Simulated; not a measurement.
Start of a relaxation of a bare Os wire along [0001], 13 atoms a period:

```yaml
crystal:
  lattice:
    - [16.50000, 0.00000, 0.00000]
    - [0.00000, 17.00000, 0.00000]
    - [0.00000, 0.00000, 4.35000]
  atoms:
    - { symbol: Os, position: [0.33333, 0.52335, 0.00000] }
    - { symbol: Os, position: [0.33333, 0.61674, 0.50000] }
    - { symbol: Os, position: [0.41667, 0.38326, 0.00000] }
    - { symbol: Os, position: [0.41667, 0.47665, 0.50000] }
    - { symbol: Os, position: [0.41667, 0.66344, 0.00000] }
    - { symbol: Os, position: [0.50000, 0.33656, 0.50000] }
    - { symbol: Os, position: [0.50000, 0.52335, 0.00000] }
    - { symbol: Os, position: [0.50000, 0.61674, 0.50000] }
    - { symbol: Os, position: [0.58333, 0.38326, 0.00000] }
    - { symbol: Os, position: [0.58333, 0.47665, 0.50000] }
    - { symbol: Os, position: [0.58333, 0.66344, 0.00000] }
    - { symbol: Os, position: [0.66667, 0.52335, 0.00000] }
    - { symbol: Os, position: [0.66667, 0.61674, 0.50000] }
```

Method: PBE (plane waves to 420 eV, PAW). Mesh 1×1×14. No spin polarisation, so a magnetic state wasn't tested. It repeats along c; a and b span vacuum. An idealised model, cut from the bulk lattice. Values not marked SOC lack spin–orbit coupling. Fermi–Dirac width 0.05 eV. Atoms and the period are free.

Problem. What does it relax into, and how much energy is released?

Solution. The free energy falls by 2.256 eV a period.

```yaml
crystal:
  lattice:
    - [16.50000, 0.00000, 0.00000]
    - [0.00000, 17.00000, 0.00000]
    - [0.00000, 0.00000, 4.30259]
  atoms:
    - { symbol: Os, position: [0.34268, 0.52316, 0.00000] }
    - { symbol: Os, position: [0.34242, 0.61165, 0.50000] }
    - { symbol: Os, position: [0.42117, 0.39121, 0.00000] }
    - { symbol: Os, position: [0.41149, 0.47375, 0.50000] }
    - { symbol: Os, position: [0.42151, 0.65568, 0.00000] }
    - { symbol: Os, position: [0.50000, 0.34674, 0.50000] }
    - { symbol: Os, position: [0.50000, 0.52335, 0.00000] }
    - { symbol: Os, position: [0.50000, 0.62255, 0.50000] }
    - { symbol: Os, position: [0.57883, 0.39121, 0.00000] }
    - { symbol: Os, position: [0.58851, 0.47375, 0.50000] }
    - { symbol: Os, position: [0.57849, 0.65568, 0.00000] }
    - { symbol: Os, position: [0.65732, 0.52316, 0.00000] }
    - { symbol: Os, position: [0.65758, 0.61165, 0.50000] }
```
